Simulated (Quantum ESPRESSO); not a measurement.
## Parameter sweep on Tl (P6_3/mmc, 4 atoms in the cell)

```
CELL_PARAMETERS angstrom
      3.50864     0.00000     0.00000
     -1.75432     3.03857     0.00000
      0.00000     0.00000    11.26560
ATOMIC_POSITIONS crystal
  Tl 0.00000 0.00000 0.00000
  Tl 0.00000 0.00000 0.50000
  Tl 0.33333 0.66667 0.25000
  Tl 0.66667 0.33333 0.75000
```

Base run A: PBE, PseudoDojo standard norm-conserving (PBE) pseudopotentials in Quantum ESPRESSO, self-consistent single point.

Its settings: ecutwfc = 65 Ry; occupations = smearing; smearing = marzari-vanderbilt; degauss = 0.0036749 Ry; potentials = {Tl: Tl.upf}; K_POINTS = automatic 9 9 3 0 0 0; conv_thr = 1e-10 Ry.

The starting cell comes from a database of computed structures (which also holds hypothetical and non-ambient phases and stackings), without a prior relaxation at this level.

ΔF is the free energy per atom less that of run A. 

Run A gave: pressure (GPa) 0.99; TS (meV/atom) 0.3; k-points 24.

Runs:
- B: degauss, K_POINTS = 0.002205 Ry, automatic 7 7 2 0 0 0
- C: degauss, K_POINTS = 0.0073499 Ry, automatic 7 7 2 0 0 0
- D: degauss, K_POINTS = 0.02205 Ry, automatic 7 7 2 0 0 0
- E: degauss, K_POINTS = 0.002205 Ry, automatic 9 9 3 0 0 0
- F: degauss, K_POINTS = 0.0073499 Ry, automatic 9 9 3 0 0 0
- G: degauss, K_POINTS = 0.02205 Ry, automatic 9 9 3 0 0 0
- H: degauss, K_POINTS = 0.002205 Ry, automatic 10 10 3 0 0 0
- I: degauss, K_POINTS = 0.0073499 Ry, automatic 10 10 3 0 0 0
- J: degauss, K_POINTS = 0.02205 Ry, automatic 10 10 3 0 0 0

**Question.** What does run J change against A?

**Answer.** The free energy drops by 7.6 meV/atom and the pressure moves little (0.99 to 0.98 GPa).

**Question.** What does run D change against A?

**Answer.** The free energy goes up by 12.6 meV/atom and the pressure stays near 1.04 GPa while the zz stress (positive for compression) goes from 1.12 to 0.40 GPa.

**Question.** What does run C change against A?

**Answer.** The free energy goes up by 13.2 meV/atom and the pressure goes from 0.99 to 1.12 GPa.

```tsv
run	ΔF (meV/atom)	pressure (GPa)	TS (meV/atom)	k-points
A	0.00	0.99	0.3	24
B	14.0	1.10	0.3	16
C	13.2	1.12	1.4	16
D	12.6	1.04	-5.3	16
E	0.12	0.99	0.2	24
F	0.21	1.01	-1.2	24
G	-0.48	1.05	4.5	24
H	-9.3	1.00	0.2	28
I	-9.5	1.00	0.1	28
J	-7.6	0.98	-3.6	28
```
